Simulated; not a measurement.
Base system: Cu in the fcc (Cu type) structure (space group Fm-3m, No. 225; a = 3.5638 Å).

The other end (x = 1) is Au in the fcc (Cu type) structure (space group Fm-3m, No. 225): 17.02 Å³/atom, gap zero.

Method: plane-wave PAW DFT at the PBEsol level (unnamed code 420 eV), no spin-orbit coupling.

For the base:

Shortest interatomic distance: 2.520 Å
Band gap: zero

Perturbation: Au replaces 50.0 % of the Cu, ordered in a cell of 2 atoms (starting symmetry P4/mmm) and fully relaxed.

Starting cell:

```xyz
2
Lattice="0.0000 -1.9206 -1.9206 0.0000 -1.9206 1.9206 -3.8412 0.0000 0.0000" Properties=species:S:1:pos:R:3 pbc="T T T"
Cu     0.0000     0.0000     0.0000
Au    -1.9206    -1.9206     0.0000
```

Question: What happens to the mixing energy?

Answer: The mixing energy is -0.05 eV/atom (to 0.01 eV only: unlike meshes or grids).

Question: Predict the new deviation of the volume from the linear.

Answer: The deviation of the volume from the linear (Vegard-type) interpolation is +0.3 %.

Question: Estimate the effect on the shortest interatomic distance.

Answer: The shortest interatomic distance goes up by 0.1575 Å (2.520 Å → 2.677 Å).

Question: Estimate the effect on the band gap.

Answer: The band gap remains zero.

Each cell is one ordered arrangement of few atoms, which overstates ordering effects compared with a random alloy. Whether these cells are dynamically stable was not tested. All final runs are without spin polarisation.
